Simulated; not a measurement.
Take CdSe in the zinc blende structure (space group F-43m, No. 216; a = 6.196 Å) as the base. Axes: x, y, z lie along the cube axes.

Method: PBE (PAW, no SOC).

Before the change:

* **Pressure**: -0.01 GPa

The change: tensor shear ε_xy = +0.86 % (engineering shear γ = 0.0172), atoms relaxed at fixed cell.

How does this affect the largest internal atomic displacement, pressure and energy relative to the base?

The largest internal atomic displacement comes out as 0.011 Å; the pressure (mean of the normal stresses, compression positive) stays -0.01 GPa; the energy increases by 0.6 meV/atom.

The cells carry an imposed strain or load. No phonon test of stability was made.
